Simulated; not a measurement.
A calculation on HfSiO₄ (I4₁/amd, No. 141, 12 atoms in the cell; start mp-4609) returned lattice constant a 6.524 Å, lattice parameter c 5.921 Å, equilibrium volume per atom 10.50 Å³/atom, formation enthalpy -3.549 eV/atom.

**Question.** Which level of theory produced these numbers?
(A) PBE-D3(BJ)
(B) LDA
(C) PBEsol
(D) r²SCAN

**Answer.** B, LDA

The others give: r²SCAN 6.582 Å, 5.972 Å, 10.78 Å³/atom, -3.451 eV/atom; PBEsol 6.582 Å, 5.966 Å, 10.77 Å³/atom, -3.245 eV/atom; PBE-D3(BJ) 6.607 Å, 5.997 Å, 10.91 Å³/atom, -3.211 eV/atom.

Unless a cell is named, each level is at its own relaxed cell (LDA 10.50, PBE-D3(BJ) 10.91, PBEsol 10.77, r²SCAN 10.78 Å³/atom).

Caveats: the relaxation could not lower the start's symmetry, so the cell can be a saddle point above a distorted one (r²SCAN, PBEsol, PBE-D3(BJ), LDA). The program's density-functional and Hartree–Fock values are scalar-relativistic unless marked +SOC, with PAW data made under PBE.

A start named mp-… is a Materials Project structure, which need not be a measured phase.
